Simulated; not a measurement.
A structure of (BaHfO3)4/(KTaO3)5 cubic perovskite (001) superlattice on BaHfO3 (untilted, as the cell's symmetry holds it, where a distortion can lie lower) off equilibrium:

```
CELL_PARAMETERS angstrom
      4.20634     0.00000     0.00000
      0.00000     4.20634     0.00000
      0.00000     0.00000    36.32839
ATOMIC_POSITIONS crystal
  Ba 0.00000 0.00000 0.00000
  O  0.50000 0.50000 0.00000
  Hf 0.50000 0.50000 0.05789
  O  0.50000 0.00000 0.05789
  O  0.00000 0.50000 0.05789
  Ba 0.00000 0.00000 0.11579
  O  0.50000 0.50000 0.11579
  Hf 0.50000 0.50000 0.17368
  O  0.50000 0.00000 0.17368
  O  0.00000 0.50000 0.17368
  Ba 0.00000 0.00000 0.23157
  O  0.50000 0.50000 0.23157
  Hf 0.50000 0.50000 0.28947
  O  0.50000 0.00000 0.28947
  O  0.00000 0.50000 0.28947
  Ba 0.00000 0.00000 0.34736
  O  0.50000 0.50000 0.34736
  Hf 0.50000 0.50000 0.40525
  O  0.50000 0.00000 0.40525
  O  0.00000 0.50000 0.40525
  K  0.00000 0.00000 0.46104
  O  0.50000 0.50000 0.46104
  Ta 0.50000 0.50000 0.51473
  O  0.50000 0.00000 0.51473
  O  0.00000 0.50000 0.51473
  K  0.00000 0.00000 0.56841
  O  0.50000 0.50000 0.56841
  Ta 0.50000 0.50000 0.62210
  O  0.50000 0.00000 0.62210
  O  0.00000 0.50000 0.62210
  K  0.00000 0.00000 0.67578
  O  0.50000 0.50000 0.67578
  Ta 0.50000 0.50000 0.72947
  O  0.50000 0.00000 0.72947
  O  0.00000 0.50000 0.72947
  K  0.00000 0.00000 0.78315
  O  0.50000 0.50000 0.78315
  Ta 0.50000 0.50000 0.83684
  O  0.50000 0.00000 0.83684
  O  0.00000 0.50000 0.83684
  K  0.00000 0.00000 0.89053
  O  0.50000 0.50000 0.89053
  Ta 0.50000 0.50000 0.94421
  O  0.50000 0.00000 0.94421
  O  0.00000 0.50000 0.94421
```

Level of theory: PBE (plane waves to 420 eV, PAW). Spin–orbit coupling is left out; the runs are not spin-polarised. Its k-point mesh 9×9×1, Fermi–Dirac width 0.05 eV.

What forces act on the atoms (eV/Å, in the order given), and what is the pressure?


| atom | Fx | Fy | Fz |
|---|---|---|---|
| Ba1 | 0.000 | 0.000 | 0.197 |
| O2 | 0.000 | 0.000 | -0.946 |
| Hf3 | 0.000 | 0.000 | 1.595 |
| O4 | 0.000 | 0.000 | -0.446 |
| O5 | 0.000 | 0.000 | -0.446 |
| Ba6 | 0.000 | 0.000 | 0.617 |
| O7 | 0.000 | 0.000 | -1.093 |
| Hf8 | 0.000 | 0.000 | 1.341 |
| O9 | 0.000 | 0.000 | -0.458 |
| O10 | 0.000 | 0.000 | -0.458 |
| Ba11 | 0.000 | 0.000 | 0.635 |
| O12 | 0.000 | 0.000 | -1.056 |
| Hf13 | 0.000 | 0.000 | 1.334 |
| O14 | 0.000 | 0.000 | -0.461 |
| O15 | 0.000 | 0.000 | -0.461 |
| Ba16 | 0.000 | 0.000 | 0.668 |
| O17 | 0.000 | 0.000 | -1.090 |
| Hf18 | 0.000 | 0.000 | 0.398 |
| O19 | 0.000 | 0.000 | -0.717 |
| O20 | 0.000 | 0.000 | -0.717 |
| K21 | 0.000 | 0.000 | -0.109 |
| O22 | 0.000 | 0.000 | 1.496 |
| Ta23 | 0.000 | 0.000 | -2.306 |
| O24 | 0.000 | 0.000 | 0.335 |
| O25 | 0.000 | 0.000 | 0.335 |
| K26 | 0.000 | 0.000 | -0.176 |
| O27 | 0.000 | 0.000 | 1.335 |
| Ta28 | 0.000 | 0.000 | -1.566 |
| O29 | 0.000 | 0.000 | 0.271 |
| O30 | 0.000 | 0.000 | 0.271 |
| K31 | 0.000 | 0.000 | -0.197 |
| O32 | 0.000 | 0.000 | 1.220 |
| Ta33 | 0.000 | 0.000 | -1.566 |
| O34 | 0.000 | 0.000 | 0.274 |
| O35 | 0.000 | 0.000 | 0.274 |
| K36 | 0.000 | 0.000 | -0.205 |
| O37 | 0.000 | 0.000 | 1.239 |
| Ta38 | 0.000 | 0.000 | -1.754 |
| O39 | 0.000 | 0.000 | 0.317 |
| O40 | 0.000 | 0.000 | 0.317 |
| K41 | 0.000 | 0.000 | -0.345 |
| O42 | 0.000 | 0.000 | 1.548 |
| Ta43 | 0.000 | 0.000 | -0.814 |
| O44 | 0.000 | 0.000 | 0.686 |
| O45 | 0.000 | 0.000 | 0.686 |

Pressure: -3.83 GPa.
